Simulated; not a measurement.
A periodic model of molten In₉Ga₉Zn₉O₃₈Ti: The frame is taken from the liquid, at a set temperature of 2300 K (mean kinetic temperature of the stretch 2301 K), run with the CHGNet potential and a short-range wall. O atoms were pushed apart under 1.9 Å during the dynamics, to hinder bonds among them. The volume is set by the preparation, not predicted. It is a model cell: composition and starting density were chosen by hand, and all elements were melted together. Levels lie close to the Fermi energy in this frame, and no moments were tried. The stretch lasted under a few ps.

```xyz
66
Lattice="9.4114 0.0000 0.0000 0.0000 9.4114 0.0000 0.0000 0.0000 9.4114" Properties=species:S:1:pos:R:3 pbc="T T T"
In     4.7082     5.2566     1.3940
In     0.2104     6.1659     6.2049
In     6.3846     1.3693     8.8246
In     7.6511     0.6222     3.0203
In     3.1191     8.9894     6.6486
In     6.0322     7.9594     5.7255
In     0.8088     1.5828     2.2483
In     8.5479     7.9169     0.1879
In     2.9009     3.0171     7.6556
Ga     9.2748     0.3087     6.2077
Ga     2.2703     9.2684     0.3154
Ga     4.2677     2.3988     1.5451
Ga     5.2196     7.6717     9.2492
Ga     5.9431     1.4365     5.2961
Ga     7.7008     3.1144     6.5964
Ga     1.9457     4.6482     3.0243
Ga     9.1378     1.7009     8.9930
Ga     0.8859     3.0297     5.1956
Zn     4.1996     8.1016     2.9863
Zn     3.2848     0.8075     4.1755
Zn     7.2622     3.5244     2.5026
Zn     8.9833     4.5355     0.5238
Zn     2.7784     6.3979     5.1087
Zn     0.8444     7.3907     2.7603
Zn     4.9704     4.6205     4.5568
Zn     1.9534     6.0980     8.8170
Zn     5.1720     5.3192     7.4651
O      3.3738     7.6106     0.5680
O      0.9941     6.1542     4.3366
O      4.5720     6.2790     5.8403
O      8.3200     7.6964     2.7108
O      4.2082     1.3747     5.7775
O      3.6526     3.8640     2.2600
O      0.6476     1.2590     4.5271
O      8.3852     5.1944     2.2088
O      8.3692     1.3245     1.2932
O      9.1295     4.0805     6.1396
O      5.3276     6.8274     2.5730
O      2.3665     0.7301     8.2866
O      5.6282     3.7163     6.7363
O      3.0833     0.6598     2.1281
O      5.6241     9.1492     3.7771
O      1.2213     2.9463     0.2414
O      2.6886     6.1060     2.3078
O      6.1643     6.0638     9.0987
O      0.4861     6.1184     0.2655
O      7.2688     6.0862     5.0379
O      2.1721     5.4439     6.8190
O      6.6277     1.3540     6.8665
O      8.7899     9.2900     8.2482
O      7.9057     3.5327     8.6567
O      4.8667     8.3215     7.4353
O      6.7052     8.9582     0.1161
O      9.3791     1.9622     7.0534
O      1.3202     8.1759     6.6657
O      7.3803     2.3329     4.3297
O      2.9957     8.3781     4.5050
O      7.9122     9.0196     5.4028
O      6.1050     2.2153     2.0875
O      0.7622     8.8597     1.3641
O      0.7190     3.5936     3.1323
O      4.7581     2.1678     9.1217
O      3.5646     4.8510     8.7969
O      5.8308     4.6268     3.0135
O      2.7389     3.5916     4.9648
Ti     7.2765     6.2871     3.2034
```

Computed with PBE, scalar-relativistic without spin-orbit coupling (plane waves to 420 eV, PAW). Sampling: the zone centre alone; Fermi-Dirac width 0.1 eV; no spin polarisation. One k-point is coarse where levels lie close to the Fermi energy, as here: forces can move by some tenths of an eV/Å on a denser mesh.

Problem. What static pressure (without the ions' kinetic part) does the frame have on this sampling and cutoff?

Solution. 5.69 GPa

Problem. What forces act on the atoms?

Solution. 
| atom | Fx | Fy | Fz |
|---|---|---|---|
| In1 | -0.76 | 2.25 | -3.23 |
| In2 | -0.50 | 0.18 | 0.27 |
| In3 | 2.82 | -0.22 | 0.55 |
| In4 | -3.00 | -2.21 | 2.21 |
| In5 | 0.61 | 0.62 | 0.31 |
| In6 | 1.09 | -0.99 | -0.89 |
| In7 | 2.54 | 1.40 | 0.59 |
| In8 | 0.03 | -1.81 | 1.61 |
| In9 | 0.78 | 0.63 | 1.15 |
| Ga10 | 2.02 | -0.73 | 1.83 |
| Ga11 | 1.54 | -2.80 | 3.53 |
| Ga12 | 1.16 | -3.18 | -0.91 |
| Ga13 | -0.08 | 1.20 | -0.42 |
| Ga14 | -0.25 | 0.54 | -3.13 |
| Ga15 | -2.01 | -0.21 | 1.94 |
| Ga16 | 4.61 | 3.24 | -0.04 |
| Ga17 | 1.48 | 1.69 | -1.98 |
| Ga18 | 0.89 | 0.03 | -1.23 |
| Zn19 | -2.02 | 0.85 | -0.37 |
| Zn20 | -0.51 | 1.47 | -0.88 |
| Zn21 | 1.61 | 0.40 | 0.67 |
| Zn22 | -0.07 | -1.53 | -1.12 |
| Zn23 | 0.22 | 0.11 | 0.37 |
| Zn24 | 1.28 | -0.75 | 0.11 |
| Zn25 | -1.02 | -0.08 | 3.34 |
| Zn26 | 4.65 | -0.79 | -1.96 |
| Zn27 | -0.49 | 0.57 | 1.41 |
| O28 | 0.87 | 1.70 | -1.71 |
| O29 | 0.36 | 0.33 | -1.36 |
| O30 | 0.51 | -0.49 | -1.40 |
| O31 | -0.78 | 1.74 | -0.58 |
| O32 | -2.04 | -0.40 | -0.06 |
| O33 | -2.72 | -2.14 | 1.23 |
| O34 | 0.64 | -0.45 | -0.31 |
| O35 | -1.65 | -0.82 | 0.83 |
| O36 | 0.64 | 1.00 | -0.55 |
| O37 | 0.39 | 2.55 | -1.12 |
| O38 | 3.42 | -0.30 | -0.62 |
| O39 | 0.51 | 2.23 | -2.70 |
| O40 | 1.46 | -0.77 | -2.30 |
| O41 | 0.19 | 1.94 | -0.43 |
| O42 | 1.70 | 1.59 | 1.84 |
| O43 | -1.28 | -1.55 | 0.15 |
| O44 | -0.78 | 1.03 | 0.74 |
| O45 | -0.72 | 0.39 | 0.35 |
| O46 | -3.40 | 2.32 | 0.87 |
| O47 | 0.47 | 1.06 | -0.40 |
| O48 | -1.25 | 0.17 | 0.80 |
| O49 | 2.46 | 0.49 | 1.11 |
| O50 | 1.01 | 2.08 | -1.39 |
| O51 | -0.27 | -2.16 | 0.03 |
| O52 | 0.93 | 0.02 | 0.84 |
| O53 | -2.03 | -2.77 | 1.60 |
| O54 | 0.79 | -0.41 | -0.57 |
| O55 | -3.10 | -0.56 | -0.34 |
| O56 | -0.50 | -0.08 | 1.17 |
| O57 | -0.19 | -0.86 | -0.01 |
| O58 | -2.03 | -1.47 | -1.73 |
| O59 | -1.81 | -2.23 | -1.13 |
| O60 | 1.01 | 0.02 | 0.18 |
| O61 | -4.37 | -5.19 | 0.72 |
| O62 | -5.55 | 2.29 | 1.42 |
| O63 | 0.43 | -0.12 | 0.28 |
| O64 | 2.23 | 0.48 | 0.32 |
| O65 | -0.66 | -0.11 | 0.18 |
| Ti66 | -1.50 | -0.46 | 0.29 |
(forces in eV/Å)
